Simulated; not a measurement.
Worked example: self-consistent single point of Sn2Ir (I4mm, 3 atoms in the cell) in the unnamed code.

Computed with LDA (PW92), default PAW files made with PBE (plane waves; the unnamed code).

The change in words: lattice scaled by 0.98; kpoints.mp_grid.grid: 9 9 9 → 5 5 5. Reference geometry:
```xyz
3
Lattice="0.0000 3.1931 3.1931 3.1931 0.0000 3.1931 3.1931 3.1931 0.0000" Properties=species:S:1:pos:R:3 pbc="T T T"
Sn     4.7896     4.7896     4.7896
Sn     1.5965     1.5965     1.5965
Ir     0.0000     0.0000     0.0500
```

Reference input (self-consistent single point, DFT, LDA (PW92), plane waves, default PAW files made with PBE): basis.ecutwfc = 420 eV; kpoints.mp_grid.grid = 9 9 9; hamiltonian.xc = lda; hamiltonian.pseudopotentials = {kind: paw} (the program's default PAW files); scf.occupations.method = gaussian; scf.occupations.width = 0.1 eV. This run's input differs from it in these lines:

Unnamed-code input:
```diff
@@ -3,9 +3,9 @@
   lattice:
-    - [0.000000, 3.193076, 3.193076]
-    - [3.193076, 0.000000, 3.193076]
-    - [3.193076, 3.193076, 0.000000]
+    - [0.000000, 3.129214, 3.129214]
+    - [3.129214, 0.000000, 3.129214]
+    - [3.129214, 3.129214, 0.000000]
   atoms:
-    - { symbol: Sn, position_ang: [4.789614, 4.789614, 4.789614] }
-    - { symbol: Sn, position_ang: [1.596538, 1.596538, 1.596538] }
-    - { symbol: Ir, position_ang: [0.000000, 0.000000, 0.049997] }
+    - { symbol: Sn, position_ang: [4.693821, 4.693821, 4.693821] }
+    - { symbol: Sn, position_ang: [1.564607, 1.564607, 1.564607] }
+    - { symbol: Ir, position_ang: [-0.000000, -0.000000, 0.048997] }
 basis:
@@ -14,3 +14,3 @@
   mp_grid:
-    grid: [9, 9, 9]
+    grid: [5, 5, 5]
 hamiltonian:
```

Output (repeated stretches shortened):

```
SCF iter   1: F=—  HF=-23423.315855 eV  |F-HF|=—  |Δ(HF+E_count)|=         —  Δρ=8.75e-3  dr2=2.18e-2  ethr=1.77e-3  ⟨swp⟩=5.8  Hψ=2023  notcnv=0
all-band conjugate gradients solve this SCF's bands
preconditioner: auto → LDOS
SCF iter   2: F=—  HF=-23423.312880 eV  |F-HF|=—  |Δ(HF+E_count)|=   2.98e-3  Δρ=3.80e-3  dr2=8.23e-3  ethr=4.83e-5  ⟨swp⟩=2.0  Hψ=1035  notcnv=0  defer=8
SCF iter   3: F=—  HF=-23423.309234 eV  |F-HF|=—  |Δ(HF+E_count)|=   3.65e-3  Δρ=6.76e-4  dr2=1.34e-4  ethr=1.83e-5  ⟨swp⟩=2.0  Hψ=808  notcnv=0  defer=8
SCF iter   4: F=—  HF=-23423.309198 eV  |F-HF|=—  |Δ(HF+E_count)|=   3.67e-5  Δρ=8.02e-5  dr2=3.32e-6  ethr=2.98e-7  ⟨swp⟩=2.0  Hψ=732  notcnv=0  defer=8
SCF iter   5: F=—  HF=-23423.309204 eV  |F-HF|=—  |Δ(HF+E_count)|=   6.34e-6  Δρ=2.32e-5  dr2=2.50e-7  ethr=7.38e-9  ⟨swp⟩=2.0  Hψ=863  notcnv=0  defer=8
SCF iter   6: F=-23423.309204 eV  HF=-23423.309204 eV  |F-HF|=5.99e-9  |Δ(HF+E_count)|=   5.83e-9  Δρ=3.65e-6  dr2=8.31e-9  ethr=2.22e-10  ⟨swp⟩=7.2  Hψ=2041  notcnv=0
SCF 1 converged in 6 iterations: F = -23423.309204 eV  dr2 = 8.31e-9
Free energy (F): -23423.309204 eV
Internal energy: -23423.300336 eV  (E = F + TS)
E sigma→0 (E₀):  -23423.304770 eV
Entropy (-TS):   -0.008868 eV (-2.956 meV/atom)
Fermi energy:    15.018187 eV
--- Forces (eV/Å), atoms counted from 1 ---
  atom   1  Sn    -0.00000000    -0.00000000     0.23430062
  atom   2  Sn     0.00000000     0.00000000     0.23430062
  atom   3  Ir     0.00000000     0.00000000    -0.46859278
--- Stress (GPa, compression-positive) ---
        3.373647       0.000000      -0.000000
        0.000000       3.373647       0.000000
       -0.000000       0.000000       3.289096
  P = ⅓ Tr σ = 3.3455 GPa (33.455 kbar)
  The stress holds the Pulay correction. Without it, at fixed plane waves, as pw.x and ABINIT print it: P = 3.2607 GPa
```

The run converged in 6 iterations. Against the reference run the free energy falls by 1.3 meV/atom, the pressure goes from -4.76 to 3.35 GPa and the largest force goes from 0.348 to 0.469 eV/Å. These differences mix the compression with the coarser k-mesh. In this metal the mesh alone can shift the energy by as much as the small change seen here, so that change doesn't show which volume is lower in energy.

The starting cell comes from a database of computed structures (which also holds hypothetical and non-ambient phases and stackings), without a prior relaxation at this level. Its lattice was rescaled by up to half a per cent. The Ir atom was moved a little off its site on purpose, which lowers the symmetry from that of the cubic fluorite-type parent (Fm-3m) to I4mm. For this run, on top of that: lattice scaled by 0.98. Spin-orbit coupling is off. Spin polarisation is off. With a pressure of about 3 GPa the cell is away from its equilibrium volume at this level. The unnamed code's pressure includes its estimate of the finite-basis (Pulay) stress.
